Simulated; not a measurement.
Abridged output:

```
Relaxation: its limit of steps is 50 (relax.max_steps)
Pseudopotential: Sn, paw, valence charge 14
Pseudopotential: O, paw, valence charge 6
Crystal: 6 atoms, lattice volume = 85.251 Å³
Basis set: ecut = 420 eV, 1679 PW (Γ), exchange–correlation on 72×72×48 points (8 copies of the dense FFT grid, shifted against one another)
Bands: 32, of which v1, the nominal top of the filled ones, is band 26 counted from 1 (25 counted from 0)
Symmetry: 16 space group operations
k-points: 50 of 288
Functional: x = pbesol(κ = 0.804, μ = 0.12345679012345678), c = pbesol(β = 0.046)
SCF iter   1: F=—  HF=-14142.191504 eV  |F-HF|=—  |Δ(HF+E_count)|=         —  Δρ=1.71e-2  dr2=2.10e-1  ethr=1.77e-3  ⟨swp⟩=6.1  Hψ=7130  notcnv=0  defer=4
SCF iter   2: F=—  HF=-14142.137274 eV  |F-HF|=—  |Δ(HF+E_count)|=   5.42e-2  Δρ=3.38e-3  dr2=5.19e-3  ethr=4.04e-4  ⟨swp⟩=2.1  Hψ=2706  notcnv=0  defer=84
SCF 1 converged in 8 iterations: F = -14142.136357 eV  dr2 = 1.35e-10
relax step   1: F+E_penalty+E_count = -14142.13635717 eV  Δ(F+E_penalty+E_count) = +0.000e0 eV  max|allowed force component| = 2.941e-1 eV/Å  Δτ_max = 0.0000 Å  (8 SCF iters, accepted)
Crystal: 6 atoms, lattice volume = 85.251 Å³
SCF iter   1: F=—  HF=-14142.161850 eV  |F-HF|=—  |Δ(HF+E_count)|=         —  Δρ=3.57e-3  dr2=3.63e-3  ethr=6.75e-6  ⟨swp⟩=2.0  Hψ=5237  notcnv=0  defer=84
SCF iter   2: F=—  HF=-14142.161318 eV  |F-HF|=—  |Δ(HF+E_count)|=   5.32e-4  Δρ=1.88e-3  dr2=1.15e-3  ethr=6.75e-6  ⟨swp⟩=1.0  Hψ=1516  notcnv=0  defer=84
SCF 2 converged in 8 iterations: F = -14142.160992 eV  dr2 = 5.92e-11
relax step   2: F+E_penalty+E_count = -14142.16099172 eV  Δ(F+E_penalty+E_count) = -2.463e-2 eV  max|allowed force component| = 1.080e-1 eV/Å  Δτ_max = 0.0216 Å  (8 SCF iters, accepted)
Crystal: 6 atoms, lattice volume = 85.251 Å³
SCF iter   1: F=—  HF=-14142.164943 eV  |F-HF|=—  |Δ(HF+E_count)|=         —  Δρ=2.06e-3  dr2=1.21e-3  ethr=2.38e-5  ⟨swp⟩=3.8  Hψ=3859  notcnv=0  defer=84
SCF iter   2: F=—  HF=-14142.164774 eV  |F-HF|=—  |Δ(HF+E_count)|=   1.69e-4  Δρ=1.08e-3  dr2=3.82e-4  ethr=2.32e-6  ⟨swp⟩=1.0  Hψ=2000  notcnv=0  defer=84
SCF 3 converged in 7 iterations: F = -14142.164628 eV  dr2 = 3.83e-10
relax step   3: F+E_penalty+E_count = -14142.16462764 eV  Δ(F+E_penalty+E_count) = -3.636e-3 eV  max|allowed force component| = 6.502e-3 eV/Å  Δτ_max = 0.0126 Å  (7 SCF iters, accepted)
Crystal: 6 atoms, lattice volume = 85.251 Å³
[...]
Free energy (F): -14142.164640 eV
Internal energy: -14142.163413 eV  (E = F + TS)
E sigma→0 (E₀):  -14142.164027 eV
Entropy (-TS):   -0.001227 eV (-0.205 meV/atom)
Fermi energy:    6.966102 eV
--- Forces (eV/Å), atoms counted from 1 ---
  atom   1  Sn     0.00000000    -0.00000000     0.00000000
  atom   2  Sn     0.00000000     0.00000000     0.00000000
  atom   3  O      0.00045419     0.00045419     0.00000000
  atom   4  O     -0.00045419    -0.00045419     0.00000000
  atom   5  O      0.00045419    -0.00045419     0.00000000
  atom   6  O     -0.00045419     0.00045419     0.00000000
--- Stress (GPa, compression-positive) ---
      -17.688768       0.000000       0.000000
        0.000000     -17.688768       0.000000
        0.000000       0.000000     -25.273625
  P = ⅓ Tr σ = -20.2171 GPa (-202.171 kbar)
--- Relaxed structure (4 steps of the walk, 4 accepted, 0 SCFs on fresh bases) ---
  atoms:
    - { symbol: Sn, position: [-1.7274767978401472e-19, -2.303302397120198e-19, 0.0] }
    - { symbol: Sn, position: [0.5, 0.5, 0.5] }
    - { symbol: O, position: [0.8109831596923639, 0.8109831596923639, 0.5] }
    - { symbol: O, position: [0.18901684030763627, 0.18901684030763627, 0.5] }
    - { symbol: O, position: [0.3109831596923638, 0.6890168403076363, 0.0] }
    - { symbol: O, position: [0.6890168403076363, 0.3109831596923638, 0.0] }
```

Task: What was computed, and what are the main results?

Result: SnO2, 6 atoms in the cell, with PBEsol/PAW, scalar-relativistic without spin-orbit coupling. The last SCF converged to F = -14142.164640 eV, or -2357.0274 eV per atom, at a pressure of -20.22 GPa. The total energy compares only with runs of the same code, potentials and settings.

The cells carry an imposed strain or load. Stability against distortions was not tested. All final runs are without spin polarisation. The cell was made from SnO2 in the rutile structure (space group P4_2/mnm, No. 136) by this change: isotropic strain +5.28 %.

Keys are those of the program.
